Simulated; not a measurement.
Strongest site found for H on several surfaces, against ½ H2(g).

Host crystal: rock-salt TiN, a metal or without a clear band gap (PBE).

Calculation: PBE (plane waves to 420 eV, PAW).

Counted are starts at which the adsorbate stayed whole and on top. Thin slabs; no dispersion, zero-point or thermal terms; negative values mean binding.

| surface, area an adsorbate | bonded to | E_ads (eV) | shortest bond to the host (Å) |
|---|---|---|---|
| rock-salt TiN (111) (N on top), 31 Å² | N | -1.06 | [?] |
| rock-salt TiN (100) (N + Ti on top), 9 Å² | Ti | [?] | 1.72 |
| rock-salt TiN (111) (Ti on top), 8 Å² | 3 Ti | [?] | 1.99 |
| rock-salt TiN (111) (Ti on top), 31 Å² | 3 Ti | -1.34 | 1.99 |
| rock-salt TiN (100) (N + Ti on top), 36 Å² | Ti | [?] | 1.76 |
| rock-salt TiN (111) (N on top), 16 Å² | N | -0.91 | 1.02 |

Question: Fill in the missing entries.

Answer: 
- rock-salt TiN (111) (N on top), 31 Å², shortest bond to the host (Å): 1.03
- rock-salt TiN (100) (N + Ti on top), 9 Å², E_ads (eV): 0.75
- rock-salt TiN (111) (Ti on top), 8 Å², E_ads (eV): -1.29
- rock-salt TiN (100) (N + Ti on top), 36 Å², E_ads (eV): 0.33
